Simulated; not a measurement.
Al (fcc), Σ19 (331) [1-10] symmetric tilt. One Si atom replaces one Al atom in a bicrystal of 36 atoms (one solute to 36 Å² of one boundary, a high coverage); atoms relaxed, cell held. Energies count from the site farthest from both boundaries, which lies only 4.0 Å away; negative means that the solute is drawn to the site. The cell is neutral. k-points: Γ-centred 3×11×2 mesh; occupations: Fermi-Dirac, 0.10 eV; spin polarisation not allowed. Scalar-relativistic, no spin-orbit coupling.

Sites tried, by distance from the nearest boundary plane (Å): 0.00, 0.00, 1.31, 1.85.

Problem. Does Si segregate by PBE, and with what energy at each site?

Solution. 0.00 Å: 1.69 eV; 0.00 Å: 1.69 eV; 1.31 Å: 1.38 eV; 1.85 Å: 1.61 eV. No site tried binds it by more than 0.05 eV.
